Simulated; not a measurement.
The reference is KNbO₃ (space group P4mm, No. 99).

```yaml
crystal:
  lattice:
    - [3.99203, 0.00000, 0.00000]
    - [0.00000, 3.99203, 0.00000]
    - [0.00000, 0.00000, 4.22854]
  atoms:
    - { symbol: Nb, position: [0.50000, 0.50000, 0.45902] }
    - { symbol: K, position: [0.00000, 0.00000, 0.94140] }
    - { symbol: O, position: [0.50000, 0.50000, 0.89232] }
    - { symbol: O, position: [0.50000, 0.00000, 0.40663] }
    - { symbol: O, position: [0.00000, 0.50000, 0.40663] }
```

Cartesian axes are those of the cell as printed.

Level of theory: Kohn–Sham DFT with the PBE functional, run with PAW and 420 eV plane waves, no SOC, earlier PAW set.

For the base:

```
Quantity                        Result
-----------------------------  -------
Shortest interatomic distance  1.832 Å
```

Modification: the cell is compressed by 4.47 % along z with no lateral relaxation; the atoms relax in the strained cell.

Q: What happens to the shortest interatomic distance?

A: The shortest interatomic distance goes up by 0.0373 Å (1.832 Å → 1.870 Å).

Q: Estimate the effect on the stress.

A: The stress (xx, yy, zz, yz, xz, xy; compression positive) comes out as (3.43, 3.43, 5.45, 0.00, 0.00, 0.00) GPa.

Q: Estimate the effect on the energy relative to the base.

A: The energy increases by 8.3 meV/atom.

No phonon test of stability was made. This is not the structure that KNbO3 has at room temperature and ambient pressure.
